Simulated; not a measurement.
Relaxation of the outer planes of the (11-20) surface of MgB2 in its 1x1 cell (cut with top plane 2 B + Mg, bottom plane 2 B + Mg), outermost plane spacing 1.54 Å in the ideal cut.

Level of theory: PBE (plane waves to 420 eV, PAW).

Slab: 24 atoms, B16Mg8, 10.8 Å thick at the start; k 11x7x1, smearing 0.1 eV, dipole-corrected; all atoms relaxed; start symmetry kept, larger cells not searched; no spin, no spin-orbit, no U.

```csv
plane,atoms,bulk spacing to the next (Å),relaxed spacing (Å),change (%),rumpling (Å)
1,Mg + 2 B,1.538,1.463,-4.9,0.28 (Mg outermost)
2,2 B + Mg,1.538,1.559,1.4,0.05 (B outermost)
```
